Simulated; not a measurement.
Start from TaN in the rock salt structure (space group Fm-3m, No. 225; a = 4.417 Å). Axes: x, y, z lie along the cube axes.

Level of theory: plane-wave PAW DFT at the PBE level (unnamed code 420 eV), spin-orbit coupling left out.

For the base:

| Property | Value |
|---|---|
| Shortest interatomic distance | 2.209 Å |

One thing is altered: a free-standing slab of 7 layers (14 atoms, 2 a layer) is cut normal to the z axis, with 15 Å of vacuum and the in-plane cell held at bulk.

Problem. What happens to the shortest interatomic distance and excess energy per area of both faces?

Solution. The shortest interatomic distance shrinks by 0.0904 Å, from 2.209 Å to 2.118 Å; the excess energy per area of both faces (slab less bulk energy over the cell's area: twice a surface energy) is 1.9 J/m² (uncertain by up to 0.2 J/m²).

The excess energy carries the mismatch between the slab's and the bulk's meshes. Whether these cells are dynamically stable was not tested. The final runs are not spin-polarised. This is not the structure that TaN has at room temperature and ambient pressure.
